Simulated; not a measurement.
The reference is C in the diamond structure (space group Fd-3m, No. 227; a = 3.572 Å). Axes: x, y, z lie along the cube axes.

The change: uniaxial strain ε_yy = −5.05 %, all other strain components held at zero; the atoms relax in the strained cell.

Levels (PAW, earlier PAW set): PBE (420 eV, scalar-relativistic without spin-orbit coupling); HSE06+SOC (420 eV, with spin-orbit coupling).

The geometry is relaxed with PBE.

- PBE valence-band top at Γ: 0.00, -0.76, -0.76 eV
- PBE band gap: 2.89 eV

### Question
What does HSE06+SOC give at this geometry for the valence-band top at Γ and band gap?

### Answer
The valence-band top at Γ (three highest Kramers pairs, from the VBM) goes from 0.00, -0.76, -0.76 eV to 0.00, -0.80, -0.81 eV; the band gap rises by 1.103 eV (2.89 eV → 4.00 eV).

Single points use the geometry relaxed with PBE. The hybrid gap comes from the SCF mesh plus the semilocal run's edge points and a few special points and is an upper bound. The spin-orbit shifts are approximate. No phonon test of stability was made.
